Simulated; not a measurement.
Step 2 of the relaxation of N on the Te site in zinc-blende CdTe, charge −1: positions (Å) and forces (eV/Å). The numbers are results of PBE, PAW (plane waves to 420 eV), not measurements. 2×2×2 shifted k-points, no spin polarisation. The relaxation began from host sites, with small random moves. Other starts of this defect can end lower.

```
64
Lattice="13.2400 0.0000 0.0000 0.0000 0.0000 -13.2400 0.0000 13.2400 0.0000" Properties=species:S:1:pos:R:3:forces:R:3 pbc="T T T"
Cd    -0.0018     0.0102     0.0024   -0.0081    0.0263    0.0137
Cd     0.1012     3.4065    -3.1697    0.9202    0.9259    0.7716
Cd     3.2242     3.4016    -0.1369   -0.8818    0.8898   -0.7912
Cd     3.3096     0.0078    -3.3130   -0.0144    0.0171   -0.0219
N      1.6714     4.9757    -1.7016   -0.0623   -0.0567    0.0418
Te     1.6543     1.6604    -4.9620   -0.0553    0.0641    0.0810
Te     4.9667     1.6514    -1.6613   -0.0214    0.0385    0.0294
Te     4.9667     4.9618    -4.9630   -0.0785    0.0449    0.0609
Cd     0.0889     6.4791    -0.1108    0.9093   -0.7654   -0.8801
Cd    -0.0034     9.9303    -3.3083   -0.0083   -0.0485   -0.0054
Cd     3.3068     9.9188    -0.0029    0.0297   -0.0416    0.0231
Cd     3.1607     6.4845    -3.2146   -0.8326   -0.8707    0.9293
Te     1.6519    11.5889    -1.6505    0.0096    0.0025   -0.0159
Te     1.6518     8.2792    -4.9652    0.0194   -0.0756    0.0539
Te     4.9554     8.2681    -1.6646   -0.0861   -0.1057   -0.0394
Te     4.9626    11.5815    -4.9624    0.0078   -0.0197   -0.0159
Cd     0.0059     0.0030    -6.6132    0.0214    0.0301    0.0138
Cd     0.0057     3.3091    -9.9361   -0.0124   -0.0234   -0.0094
Cd     3.3071     3.3095    -6.6163    0.0429   -0.0163    0.0384
Cd     3.3007     0.0017    -9.9349    0.0107    0.0369   -0.0192
Te     1.6593     4.9676    -8.2758   -0.0169   -0.0013   -0.0034
Te     1.6562     1.6602   -11.5918    0.0608    0.0877   -0.0864
Te     4.9702     1.6527    -8.2782   -0.0188   -0.0100   -0.0069
Te     4.9608     4.9632   -11.5933   -0.0718   -0.0556   -0.0660
Cd    -0.0045     6.6158    -6.6132    0.0014    0.0177    0.0472
Cd     0.0036     9.9259    -9.9295    0.0133   -0.0320   -0.0483
Cd     3.3014     9.9280    -6.6232    0.0011   -0.0206    0.0407
Cd     3.3082     6.6205    -9.9441    0.0132    0.0203   -0.0319
Te     1.6551    11.5843    -8.2781   -0.0170    0.0160    0.0075
Te     1.6451     8.2637   -11.5926   -0.0474   -0.0593   -0.0829
Te     4.9622     8.2787    -8.2779    0.0079   -0.0073    0.0021
Te     4.9683    11.5883   -11.5832   -0.0230   -0.0121   -0.0107
Cd     6.6200    -0.0029    -0.0043   -0.0246    0.0464    0.0080
Cd     6.6207     3.3067    -3.3097   -0.0316    0.0073   -0.0236
Cd     9.9322     3.3162     0.0016    0.0400   -0.0221    0.0025
Cd     9.9243    -0.0029    -3.3071    0.0367    0.0255   -0.0060
Te     8.2790     4.9691    -1.6563   -0.0093   -0.0014   -0.0102
Te     8.2775     1.6520    -4.9698    0.0089    0.0036   -0.0005
Te    11.5787     1.6507    -1.6533    0.0521    0.0724   -0.0190
Te    11.5875     4.9585    -4.9626    0.0693   -0.0399    0.0897
Cd     6.6118     6.6185    -0.0001   -0.0427    0.0443   -0.0072
Cd     6.6181     9.9274    -3.2990   -0.0454   -0.0381    0.0056
Cd     9.9397     9.9283    -0.0056    0.0161   -0.0176   -0.0114
Cd     9.9361     6.6261    -3.3193    0.0343    0.0054   -0.0210
Te     8.2731    11.5856    -1.6533    0.0193   -0.0162    0.0028
Te     8.2700     8.2822    -4.9706   -0.0060   -0.0035   -0.0020
Te    11.5855     8.2698    -1.6536    0.0818   -0.0661    0.0245
Te    11.5828    11.5861    -4.9693   -0.0110    0.0160    0.0132
Cd     6.6160    -0.0039    -6.6131   -0.0169    0.0143   -0.0021
Cd     6.6174     3.3126    -9.9374   -0.0325    0.0160   -0.0261
Cd     9.9274     3.3218    -6.6215    0.0349    0.0053    0.0263
Cd     9.9304    -0.0016    -9.9271    0.0122    0.0270   -0.0087
Te     8.2701     4.9685    -8.2798   -0.0067   -0.0102    0.0092
Te     8.2779     1.6566   -11.5858   -0.0233   -0.0275    0.0056
Te    11.5844     1.6553    -8.2704   -0.0027   -0.0026   -0.0052
Te    11.5842     4.9610   -11.5782    0.0506    0.0337   -0.0666
Cd     6.6131     6.6191    -6.6215   -0.0296   -0.0150    0.0377
Cd     6.6190     9.9246    -9.9363    0.0027    0.0067    0.0047
Cd     9.9306     9.9322    -6.6232    0.0010   -0.0120    0.0147
Cd     9.9262     6.6194    -9.9265    0.0398    0.0008   -0.0293
Te     8.2736    11.5871    -8.2737   -0.0150   -0.0155   -0.0145
Te     8.2818     8.2776   -11.5868   -0.0090   -0.0027   -0.0025
Te    11.5835     8.2762    -8.2720   -0.0069   -0.0001   -0.0281
Te    11.5840    11.5887   -11.5844    0.0007   -0.0303    0.0196
```

The cell's energy here lies 1.95 eV above the relaxed end, reached after 7 steps.
